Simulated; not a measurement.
Output of an unnamed-code run (abridged):

```
WARN dft: RAYON_NUM_THREADS=1 ignored (pool sized by the plan → 1); use --threads N
Pseudopotentials: kind: paw
Pseudopotential: Si, paw, valence charge 4
Pseudopotential: Mo, paw, valence charge 14
Crystal: 8 atoms, lattice volume = 115.185 Å³
Basis set: ecut = 420 eV, 2301 PW (Γ), exchange–correlation on 72×72×72 points (8 copies of the dense FFT grid, shifted against one another)
Bands: 56, of which v1, the nominal top of the filled ones, is band 46 counted from 1 (45 counted from 0)
Symmetry: 4 space group operations
Space group: Pmm2 (ITA 25), of the structure as read, at distance tolerance 4.9e-5 Å
k-points: 27 of 125 (time reversal used)
Initial density: superposition of atomic densities (neutral atoms: chi_scale 0, normalization atom), corrected by the library's trained network
Initial wavefunctions: pseudopotential atomic-orbital guess
Eigensolver: davidson
Functional: x = pbe(κ = 0.804, μ = 0.2195149727645171), c = pbe(β = 0.06672455060314922)
SCF iter   1: F=—  HF=-31010.362197 eV  |F-HF|=—  |Δ(HF+E_count)|=         —  Δρ=3.60e-3  dr2=6.35e-3  ethr=1.77e-3  ⟨swp⟩=5.4  Hψ=5213  notcnv=0
all-band conjugate gradients solve this SCF's bands
preconditioner: auto → Kerker (q_TF=auto, 2.628 Å⁻¹)
SCF iter   2: F=—  HF=-31010.364427 eV  |F-HF|=—  |Δ(HF+E_count)|=   2.23e-3  Δρ=2.10e-3  dr2=2.20e-3  ethr=6.90e-6  ⟨swp⟩=2.4  Hψ=2670  notcnv=0
SCF iter   3: F=—  HF=-31010.364889 eV  |F-HF|=—  |Δ(HF+E_count)|=   4.62e-4  Δρ=2.38e-4  dr2=3.30e-5  ethr=2.39e-6  ⟨swp⟩=2.4  Hψ=2311  notcnv=0
SCF iter   4: F=—  HF=-31010.364885 eV  |F-HF|=—  |Δ(HF+E_count)|=   4.15e-6  Δρ=5.12e-5  dr2=1.63e-6  ethr=3.58e-8  ⟨swp⟩=2.1  Hψ=2722  notcnv=0
iter 5 did not close the SCF: its close was put off for the readings that it lacked (scf_convergence_deferred on its scf_iter line)
SCF iter   5: F=-31010.364885 eV  HF=-31010.364885 eV  |F-HF|=1.35e-8  |Δ(HF+E_count)|=   1.54e-7  Δρ=9.21e-6  dr2=3.92e-8  ethr=1.77e-9  ⟨swp⟩=2.4  Hψ=2566  notcnv=0
SCF iter   6: F=-31010.364885 eV  HF=-31010.364885 eV  |F-HF|=1.38e-10  |Δ(HF+E_count)|=   1.60e-8  Δρ=1.02e-6  dr2=5.97e-10  ethr=4.27e-11  ⟨swp⟩=2.1  Hψ=4473  notcnv=0
SCF 1 converged in 6 iterations: F = -31010.364885 eV  dr2 = 5.97e-10
SCF converged after 6 iterations
Free energy (F): -31010.364885 eV
Harris-Foulkes:  -31010.364885 eV  (|F-HF|=1.38e-10)
Internal energy: -31010.259054 eV  (E = F + TS)
E sigma→0 (E₀):  -31010.311969 eV
Entropy (-TS):   -0.105831 eV (-13.229 meV/atom)
Fermi energy:    20.086355 eV
--- Per-component energies (eV) ---
  E_band       = -315.663565
  E_kinetic    = 2750.696400
  E_local      = -5456.959987  (includes V_loc(G=0)·N_el)
  E_nonlocal   = 909.503866
  E_hartree    = 1916.255453
  E_xc         = -1219.988737
  E_vxc        = -1479.499471  (∫ρ·V_xc dr)
  E_paw        = -20235.560870  (= ΣΔE_a)
  E_vpaw       = -871.914921  (= ΣTr[D̂ρ^β])
  E_aug_tail   = 0.000291  (compensation charges beyond the density's cutoff)
  E_ewald      = -9674.205469
  E_smearing   = -0.105831  (= −TS)
  E_closure    = 0.000000  (closes the sum)
  Σ components = -31010.364885   (vs F -31010.364885, Δ=0.00e0)
--- Forces (eV/Å), atoms counted from 1 ---
  atom   1  Si     0.00000000     0.00000000    -0.50883820
  atom   2  Si     0.00000000     0.00000000     0.03503642
  atom   3  Mo     0.00005602     0.00000000     0.00186499
  atom   4  Mo     0.00000000    -0.01090038     0.19627124
  atom   5  Mo     0.00000000     0.01090038     0.19627124
  atom   6  Mo    -0.00005602     0.00000000     0.00186499
  atom   7  Mo     0.00000000     0.00000000     0.03909243
  atom   8  Mo     0.00000000     0.00000000     0.03843762
  max |Σ_I F_I| component: 7.23e-7 eV/Å
--- Stress (GPa, compression-positive) ---
        6.083894       0.000000       0.000000
        0.000000       6.088576       0.000000
        0.000000       0.000000       6.174274
  P = ⅓ Tr σ = 6.1156 GPa (61.156 kbar)
  The stress holds the Pulay correction. Without it, at fixed plane waves, as pw.x and ABINIT print it: P = 6.0679 GPa
--- Band table (eV; the first three rows and the last of 27) ---
  k-point 0: bands = ["-41.2095", "-41.0869", "-41.0865", "-40.7400", "-40.7395", "-40.7393", "-16.4942", "-16.4939", "-16.2813", "-15.4577", "-15.4573", "-15.4572", "-14.9370", "-14.9367", "-14.9366", "-14.9063", "-14.9059", "-14.9056", "-14.7727", [...]
  k-point 1: bands = ["-41.1914", "-41.0956", "-41.0611", "-40.7768", "-40.7400", "-40.7393", "-16.4863", "-16.4193", "-16.1668", "-15.4512", "-15.4511", "-15.3976", "-14.9945", "-14.9943", "-14.9554", "-14.9211", "-14.8374", "-14.8373", "-14.7901", [...]
  k-point 2: bands = ["-41.1546", "-41.1201", "-40.9825", "-40.8719", "-40.7400", "-40.7393", "-16.4630", "-16.4287", "-15.6339", "-15.4424", "-15.4423", "-15.2505", "-15.0879", "-15.0241", "-15.0238", "-14.8911", "-14.8804", "-14.8306", "-14.8305", [...]
  k-point 26: bands = ["-41.0138", "-40.9898", "-40.9894", "-40.8807", "-40.8803", "-40.8680", "-15.7002", "-15.6997", "-15.6646", "-15.3435", "-15.3381", "-15.1853", "-15.1850", "-15.0577", "-15.0097", "-14.9469", "-14.9458", "-14.8642", [...]
```

The structure:

```
CELL_PARAMETERS angstrom
      4.86555     0.00000     0.00000
      0.00000     4.86555     0.00000
      0.00000     0.00000     4.86555
ATOMIC_POSITIONS crystal
  Si 0.50000 0.50000 0.51028
  Si 0.00000 0.00000 0.00000
  Mo 0.25000 0.00000 0.50000
  Mo 0.50000 0.25000 0.00000
  Mo 0.50000 0.75000 0.00000
  Mo 0.75000 0.00000 0.50000
  Mo 0.00000 0.50000 0.75000
  Mo 0.00000 0.50000 0.25000
```

Task: Write an input that gives this output.

Result: Other spellings and defaults could give the same log, and not every line can be read from it. The input that was run (DFT, PBE, plane waves, default PAW files):

Unnamed-code input:
```yaml
# Mo3Si
crystal:
  lattice:
    - [4.865550, 0.000000, 0.000000]
    - [0.000000, 4.865550, 0.000000]
    - [0.000000, 0.000000, 4.865550]
  atoms:
    - { symbol: Si, position_ang: [2.432775, 2.432775, 2.482773] }
    - { symbol: Si, position_ang: [0.000000, 0.000000, 0.000000] }
    - { symbol: Mo, position_ang: [1.216387, 0.000000, 2.432775] }
    - { symbol: Mo, position_ang: [2.432775, 1.216387, 0.000000] }
    - { symbol: Mo, position_ang: [2.432775, 3.649163, 0.000000] }
    - { symbol: Mo, position_ang: [3.649163, 0.000000, 2.432775] }
    - { symbol: Mo, position_ang: [0.000000, 2.432775, 3.649163] }
    - { symbol: Mo, position_ang: [0.000000, 2.432775, 1.216387] }
basis:
  ecutwfc: 420.0
kpoints:
  mp_grid:
    grid: [5, 5, 5]
hamiltonian:
  xc: pbe
  pseudopotentials:
    kind: paw
scf:
  occupations:
    method: fermi_dirac
    width: 0.1
output:
  forces: true
  eigenvalues: true
  stress: true
```

The starting cell has typed, rounded lattice constants, without a prior relaxation at this level. Its lattice was rescaled by up to half a per cent. One atom was moved a little off its site on purpose. Spin polarisation is off. With a pressure of about 6 GPa the cell is away from its equilibrium volume at this level. The unnamed code's pressure includes its estimate of the finite-basis (Pulay) stress.

The unnamed code is an electronic-structure program.
